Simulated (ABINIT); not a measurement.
Band structure of AlB₂ (P6/mmm, 3 atoms in the cell).

```
CELL_PARAMETERS angstrom
      1.51599    -2.62577     0.00000
      1.51599     2.62577     0.00000
      0.00000     0.00000     3.28380
ATOMIC_POSITIONS crystal
  Al 0.00000 0.00000 0.00000
  B  0.33333 0.66667 0.50000
  B  0.66667 0.33333 0.50000
```

Computed with PBE, PAW (JTH v2.0 PBE PAW) (plane waves; ABINIT).

Settings: pseudos = [Al.GGA_PBE-JTH.xml, B.GGA_PBE-JTH.xml]; ecut = 21 Ha; pawecutdg = 42 Ha; pawxcdev = 0; ixc = 11; occopt = 7; tsmear = 0.00499791 Ha; ngkpt = 16 16 13; nshiftk = 1; shiftk = 0 0 0; potentials = JTH v2.0 PBE PAW; kptopt = 1; nstep = 100.

The starting cell has typed, rounded lattice constants, without a prior relaxation at this level. Its lattice was rescaled by a random factor within 2.5 % of one.

Levels in eV from the Fermi level, bands 1 to 8:
| point | 1 | 2 | 3 | 4 | 5 | 6 | 7 | 8 |
|---|---|---|---|---|---|---|---|---|
| Γ | -15.71 | -5.15 | -1.71 | -1.71 | -0.69 | 3.16 | 3.16 | 6.53 |
| M | -11.32 | -11.08 | -4.71 | -1.45 | 0.97 | 1.14 | 3.22 | 3.77 |
| K | -9.97 | -9.97 | -9.33 | 0.22 | 0.22 | 4.13 | 4.13 | 4.96 |
| A | -13.69 | -11.25 | -1.07 | -1.07 | 4.32 | 4.32 | 6.16 | 9.08 |
| L | -9.61 | -9.57 | -6.89 | -5.14 | -4.01 | 3.42 | 4.53 | 4.59 |
| H | -8.40 | -8.40 | -8.08 | -5.22 | -5.22 | -1.78 | 8.64 | 10.66 |

Bands cross the Fermi level along this path, so the cell is metallic at this level.
